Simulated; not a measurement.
Surface: Si(111) 1x1 surface, 6 top atoms, 3 bilayers, bottom bilayer H-capped and fixed, every top atom capped by H; cell 11.5 x 6.6 Å; two neighbouring H replaced by OH; about 9 Å thick over its heavy atoms, 18 atoms held. These are PBE-D3(BJ) (plane waves to 420 eV, PAW) values and carry that method's errors. k mesh 1 x 2 x 1. The slab states were run without spin polarisation. No Hubbard U. Slab thickness, cell and mesh are as stated and are not converged limits. All energies are electronic energies at 0 K, without vibrations.

End point of the saddle search for this step: H2O attacks the fragment of TiCl4 (twice exchanged) and HCl forms, starting from the surface left by an earlier step (the surface fragment of TiCl4 exchanges a second ligand with a neighbouring O-H group), after HCl has left. Atoms near the reaction:

```csv
atom,x (Å),y (Å),z (Å)
H(29),3.830,-0.085,10.921
O(46),5.224,3.296,11.112
O(48),2.430,3.407,11.106
Ti(a0),3.821,3.320,12.254
Cl(a2),1.861,2.774,14.172
Cl(a4),4.259,-1.436,13.406
O(c0),4.119,1.692,13.205
H(c1),3.027,1.889,13.862
H(c2),4.306,0.760,12.962
```

### Question
Which atoms move along the unstable mode, and how sharp is the barrier?

### Answer
```json
[
 {"atom": "H(c1)", "x": "-0.68", "y": "0.31", "z (unit mode)": "0.29"},
 {"atom": "Cl(a2)", "x": "-0.15", "y": "-0.23", "z (unit mode)": "0.23"},
 {"atom": "O(c0)", "x": "0.13", "y": "0.08", "z (unit mode)": "-0.24"},
 {"atom": "Ti(a0)", "x": "0.23", "y": "-0.12", "z (unit mode)": "-0.08"}
]
```
The curvature along the mode is -3.3 eV/Å^2 (its overall sign is arbitrary for the vector); the point lies 0.61 eV over the start.
